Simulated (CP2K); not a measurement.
Several settings converged on a (110) slab of Rb2O2 (cut from a parent of space group no. 71; 4 atoms in the cell)

```yaml
crystal:
  lattice:
    - [5.09781, 0.00000, 0.00000]
    - [-5.25434, 5.09540, 0.00000]
    - [0.00000, 0.00000, 16.56660]
  atoms:
    - { symbol: O, position: [0.00000, 0.26275, 0.57746] }
    - { symbol: O, position: [0.00000, 0.76216, 0.42254] }
    - { symbol: Rb, position: [0.48748, 0.75620, 0.50000] }
    - { symbol: Rb, position: [0.51252, 0.26872, 0.50000] }
```

Base method: LDA (Pade form), GPW, DZVP-MOLOPT-SR-GTH basis, GTH-PADE potentials (GTH_POTENTIALS) in CP2K 2026.2.

Base settings: CUTOFF = 500 Ry; REL_CUTOFF = 50 Ry; SMEAR/METHOD = FERMI_DIRAC; ELECTRONIC_TEMPERATURE = 116.05 K; KPOINTS/SCHEME = MONKHORST-PACK 3 3 1; XC_FUNCTIONAL = PADE; O/BASIS_SET = DZVP-MOLOPT-SR-GTH-q6; O/POTENTIAL = GTH-PADE-q6; Rb/BASIS_SET = DZVP-MOLOPT-SR-GTH-q9; Rb/POTENTIAL = GTH-PADE-q9.

Core times come from one kind of shared machine, to one figure; runs under 30 s give none.

**The vacuum**

The mesh stays at the base's, so the ladder's end is converged at best in this setting alone.

Only quantities that move along the ladder and can be compared are tabulated; forces are left out, as grid noise moves with the cell.

```tsv
vacuum between outermost atoms (Å)	free energy less the last step's (meV/atom)	core time / last (rough)
3.0	-25.74	0.4
5.0	-4.73	0.4
14.0	-0.08	0.4
30.0	0.00	1
```

Smallest vacuum between outermost atoms (Å) that holds the free energy within 1 meV/atom of the last step, with all finer ones: 14.0, at about 0.4 of the last step's time; the step before is off by 4.7 meV/atom.

**The k-point mesh**

Moved along: GAMMA_CENTERED.

Only quantities that move along the ladder and can be compared are tabulated.

| KPOINTS/SCHEME | free energy less the last step's (meV/atom) | largest difference of a force vector from the last step's (eV/Å) |
|---|---|---|
| MONKHORST-PACK 2 2 1 | 0.19 | 0.056 |
| MONKHORST-PACK 3 3 1 | 1.05 | 0.002 |
| MONKHORST-PACK 5 5 1 | 0.01 | 0.002 |
| MONKHORST-PACK 24 24 1 | 0.00 | 0.000 |

Coarsest KPOINTS/SCHEME that holds the free energy within 0.5 meV/atom of the last step, with all finer ones: MONKHORST-PACK 5 5 1; the step before is off by 1.0 meV/atom.

Coarsest KPOINTS/SCHEME that holds the forces within 0.005 eV/Å of the last step, with all finer ones: MONKHORST-PACK 3 3 1; the step before is off by 0.056 eV/Å.

On the base run: the starting cell comes from a database of computed structures (which also holds hypothetical and non-ambient phases and stackings), without a prior relaxation at this level. The slab is cut from that crystal, and its faces are unrelaxed. The cut breaks the peroxide's O–O bonds and leaves lone O atoms on both faces, so this is no model of an intact peroxide surface. Its lattice was rescaled by up to half a per cent. Spin polarisation is off, though cut faces can carry moments; the slab shows no gap. Values carry the incompleteness of an atom-centred basis. In the base run, forces exceed 1 eV/Å. Without a gap this mesh is coarse (it stands for a supercell whose shortest in-plane vector is 15 Å).
